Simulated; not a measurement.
Response to strain in ZnF2

The reference is ZnF₂ in the rutile structure (space group P4_2/mnm, No. 136; a = 4.801 Å, c = 3.175 Å). Axes: x, y, z lie along a, b, c of the conventional cell.

Strains are applied to the cell and any free atomic positions relax.

Computed with PBE/PAW, no spin-orbit coupling.

Notes on the quantities. pressure: mean of the normal stresses, compression positive.

```json
[
 {"variant": "base", "smallest direct gap": "3.53 eV", "band gap": "3.52 eV", "pressure": "0.00 GPa"},
 {"variant": "tensor shear ε_xz = +0.33 %", "smallest direct gap": "3.53 eV", "band gap": "___", "pressure": "0.01 GPa"},
 {"variant": "tensor shear ε_xz = +0.67 %", "smallest direct gap": "3.53 eV", "band gap": "3.50 eV", "pressure": "0.01 GPa"},
 {"variant": "tensor shear ε_xz = +1.33 %", "smallest direct gap": "3.52 eV", "band gap": "3.49 eV", "pressure": "0.03 GPa"},
 {"variant": "tensor shear ε_xz = +1.67 %", "smallest direct gap": "3.52 eV", "band gap": "3.48 eV", "pressure": "0.05 GPa"},
 {"variant": "tensor shear ε_xz = +2.00 %", "smallest direct gap": "3.52 eV", "band gap": "3.47 eV", "pressure": "0.07 GPa"},
 {"variant": "tensor shear ε_xz = +1.00 %", "smallest direct gap": "3.53 eV", "band gap": "3.49 eV", "pressure": "0.02 GPa"}
]
```

Problem. Complete the table.

Solution. 
- tensor shear ε_xz = +0.33 %, band gap: 3.51 eV

Stability against distortions was not tested.
